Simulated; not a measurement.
MgSe, response to strain

The parent structure is MgSe in the rock salt structure (space group Fm-3m, No. 225).

```yaml
crystal:
  lattice:
    - [0.00000, 2.75402, 2.75402]
    - [2.75402, 0.00000, 2.75402]
    - [2.75402, 2.75402, 0.00000]
  atoms:
    - { symbol: Mg, position: [0.00000, 0.00000, 0.00000] }
    - { symbol: Se, position: [0.50000, 0.50000, 0.50000] }
```

Cartesian axes are those of the cell as printed.

Strains are applied to the cell and any free atomic positions relax; under biaxial strain the out-of-plane vector relaxes too.

Method: DFT with PBE, PAW potentials and a 420 eV plane-wave cutoff, no spin-orbit coupling.

Candidates:
(a) biaxial strain −3.00 %, plane normal [001], relaxed out of plane
(b) biaxial strain −0.50 %, plane normal [001], relaxed out of plane
(c) biaxial strain −2.50 %, plane normal [001], relaxed out of plane
(d) biaxial strain +1.00 %, plane normal [001], relaxed out of plane

Notes on the quantities. in-plane stress: mean in-plane stress (compression positive).

Question: Order them by in-plane stress, lowest first.

Answer: (d) biaxial strain +1.00 %, plane normal [001], relaxed out of plane (-1.2 GPa), (b) biaxial strain −0.50 %, plane normal [001], relaxed out of plane (+0.7 GPa), (c) biaxial strain −2.50 %, plane normal [001], relaxed out of plane (+3.8 GPa), (a) biaxial strain −3.00 %, plane normal [001], relaxed out of plane (+4.7 GPa)

Stability against distortions was not tested.
